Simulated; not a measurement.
(CaTiO3)4/(KTaO3)4 cubic perovskite (001) superlattice on KTaO3 (CaTiO3 held in this type, which need not be the stable form; untilted, as the cell's symmetry holds it, where a distortion can lie lower; ending in P4mm with a mean c/a of 0.99, so no longer cubic)

A (001) superlattice of 4 unit cells of CaTiO3 and 4 of KTaO3 (both in the cubic perovskite type), in-plane lattice that of KTaO3; the cell holds Ca4O24Ti4K4Ta4 (CaTiO3 held in this type, which need not be the stable form; untilted, as the cell's symmetry holds it, where a distortion can lie lower; ending in P4mm with a mean c/a of 0.99, so no longer cubic).

All values below come from PBE (plane waves to 420 eV, PAW). Spin–orbit coupling is left out; the runs are not spin-polarised. Its k-point mesh 9×9×2, Fermi–Dirac width 0.05 eV.

- period = 31.76 Å
- in-plane lattice vector = 4.025 Å
- strain of bulk CaTiO3 held on this lattice, in plane and along the normal = +3.67 %, then -1.89 %
- band offsets = not given, since the middle of a layer isn't like its bulk (the averaged potential bends, or planes rumple or pair)

```
CELL_PARAMETERS angstrom
      4.02460     0.00000     0.00000
      0.00000     4.02460     0.00000
      0.00000     0.00000    31.75930
ATOMIC_POSITIONS crystal
  Ca 0.00000 0.00000 0.00938
  O  0.50000 0.50000 0.99501
  Ti 0.50000 0.50000 0.06133
  O  0.50000 0.00000 0.05438
  O  0.00000 0.50000 0.05438
  Ca 0.00000 0.00000 0.13233
  O  0.50000 0.50000 0.11781
  Ti 0.50000 0.50000 0.18422
  O  0.50000 0.00000 0.17730
  O  0.00000 0.50000 0.17730
  Ca 0.00000 0.00000 0.25521
  O  0.50000 0.50000 0.24070
  Ti 0.50000 0.50000 0.30716
  O  0.50000 0.00000 0.30022
  O  0.00000 0.50000 0.30022
  Ca 0.00000 0.00000 0.37728
  O  0.50000 0.50000 0.36356
  Ti 0.50000 0.50000 0.42982
  O  0.50000 0.00000 0.42184
  O  0.00000 0.50000 0.42184
  K  0.00000 0.00000 0.48899
  O  0.50000 0.50000 0.48803
  Ta 0.50000 0.50000 0.55359
  O  0.50000 0.00000 0.55169
  O  0.00000 0.50000 0.55169
  K  0.00000 0.00000 0.61631
  O  0.50000 0.50000 0.61509
  Ta 0.50000 0.50000 0.68067
  O  0.50000 0.00000 0.67878
  O  0.00000 0.50000 0.67878
  K  0.00000 0.00000 0.74338
  O  0.50000 0.50000 0.74213
  Ta 0.50000 0.50000 0.80775
  O  0.50000 0.00000 0.80590
  O  0.00000 0.50000 0.80590
  K  0.00000 0.00000 0.87065
  O  0.50000 0.50000 0.86920
  Ta 0.50000 0.50000 0.93523
  O  0.50000 0.00000 0.93434
  O  0.00000 0.50000 0.93434
```
